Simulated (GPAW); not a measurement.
A self-consistent single point of GeTe (R3m, 2 atoms in the cell) with GPAW.

Method of the run: PBE, GPAW PAW datasets PBE (gpaw-data 1.0.1) (plane waves; GPAW).

```yaml
crystal:
  lattice:
    - [2.10078, 1.21288, 3.69006]
    - [-2.10078, 1.21288, 3.69006]
    - [0.00000, -2.42577, 3.69006]
  atoms:
    - { symbol: Ge, position: [0.99675, 0.99675, 0.99675] }
    - { symbol: Te, position: [0.52878, 0.52878, 0.52878] }
```

Reference input (self-consistent single point, DFT PBE, plane waves, GPAW PAW datasets PBE (gpaw-data 1.0.1)): mode = pw; ecut = 600 eV; xc = PBE; kpts = 5 5 5; mesh shift (steps) = 0 0 0; occupations.name = fermi-dirac; occupations.width = 0 eV; nbands = -8; convergence.bands = -6; symmetry.symmorphic = false; symmetry.tolerance = 0.0005; maxiter = 150. This run's input differs from it in these lines:

```diff
@@ -15,3 +15,3 @@
             kpts=(5, 5, 5),
-            occupations={'name': 'fermi-dirac', 'width': 0.0},
+            occupations={'name': 'fermi-dirac', 'width': 1.0},
             nbands=-8,
```

Log, with long lists cut:

```
     iter     time        total  log10-change:
                         energy   eigst   dens
iter:   1 --:--:--    -7.602777   +0.08
iter:   2 --:--:--    -7.586918   -0.72  -1.36
iter:   3 --:--:--    -7.594970   -2.40  -1.39
iter:   4 --:--:--    -7.601883   -3.62  -1.72
iter:   5 --:--:--    -7.591782   -3.90  -2.00
iter:   6 --:--:--    -7.591985   -5.29  -2.69
iter:   7 --:--:--    -7.592056c  -6.24  -2.75
iter:   8 --:--:--    -7.592673c  -5.55  -2.77
iter:   9 --:--:--    -7.592582c  -6.81  -3.60
iter:  10 --:--:--    -7.592569c  -7.70c -3.62
iter:  11 --:--:--    -7.592627c  -7.27  -3.64
iter:  12 --:--:--    -7.592595c  -8.59c -4.29c
Converged after 12 iterations.

Dipole moment: (-0.000000, -0.000000, 1.439558) |e|*Ang

Energy contributions relative to reference atoms: (reference = -241888.321286)

Kinetic:        +13.451663
Potential:      -12.105655
External:        +0.000000
XC:              -7.364475
Entropy (-ST):   -3.404081
Local:           +0.127913
SIC:             +0.000000
--------------------------
Free energy:     -9.294636
Extrapolated:    -7.592595

Showing only first 2 kpts
 Kpt  Band  Eigenvalues  Occupancy
  0     3      4.16811    1.71192
  0     4      4.16811    1.71192
  0     5      8.48397    0.14705
  0     6      9.05677    0.08568

  1     3      4.23201    1.69580
  1     4      5.09306    1.40414
  1     5      6.73969    0.62457
  1     6      7.02922    0.50740

Fermi level: 5.95023

Gap: 0.831 eV
Transition (v -> c):
   [... lines left out ...]
Direct/indirect transitions are different
Direct gap: 1.173 eV
Transition at: (s=0, k=9, n=4, [0.40, 0.00, 0.00])
Energy (eV): -7.592595

Forces in eV/Ang:
  0 Ge    0.00000   -0.00000    0.45525
  1 Te    0.00000    0.00000   -0.45285

Stress tensor:
    -0.020501    -0.000000    -0.000000
     0.000000    -0.020501    -0.000000
    -0.000000    -0.000000    -0.015472
Stress (GPa, Voigt): [-3.2847 -3.2847 -2.4789 -0.     -0.     -0.    ]
```

The run converged in 12 iterations. GPAW prints stress with tension positive. Against the reference run the free energy drops by 680 meV/atom, the pressure goes from -0.28 to 3.02 GPa, the largest force goes from 0.143 to 0.455 eV/Å and levels on both sides of the gap are now partly filled, though they still lie 0.83 eV apart on the mesh, against 0.77 eV before.

The starting cell comes from a database of computed structures (which also holds hypothetical and non-ambient phases and stackings), without a prior relaxation at this level. Its lattice was rescaled by up to half a per cent. One atom was moved a little off its site on purpose. Spin-orbit coupling is off. The pressure of about 3 GPa comes from the smearing of 1 eV, not from a badly chosen volume: the same cell without smearing is at -0.28 GPa. The partly filled levels are also due to this smearing and do not show that the compound is a metal. The log's line on a gap gives a spacing of levels on this mesh, which the program prints for metals too.
